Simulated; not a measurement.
The reference is LiNbSe₂ (space group P6_3/mmc, No. 194; a = 3.529 Å, c = 13.608 Å; a cell from a computed database, its experimental status unchecked).

Computed with Kohn–Sham DFT with the PBE functional, run with PAW and 420 eV plane waves, no SOC.

Before the change:

The c/a ratio comes out as 3.856, the band gap comes out as 0.60 eV and the lattice parameter a is 3.529 Å. The hole mass is 0.80 mₑ along c, 0.66 mₑ across (at Γ).

Now apply this change: a negative pressure, −2 GPa.

**Question.** Estimate the effect on the c/a ratio, band gap, lattice parameter a and hole mass.

**Answer.** The c/a ratio goes up by 0.025, from 3.856 to 3.881; the band gap shrinks by 0.01 eV to 0.59 eV; the lattice parameter a grows by 0.031 Å, from 3.529 Å to 3.560 Å; the hole mass goes from 0.80 mₑ along c, 0.66 mₑ across (at Γ) to 0.81 mₑ along c, 0.69 mₑ across (at Γ).

Load acts through the strain it causes; cell and atoms are relaxed under it. Masses are band curvatures over ±0.01 Å⁻¹ around the edge. Whether these cells are dynamically stable was not tested.
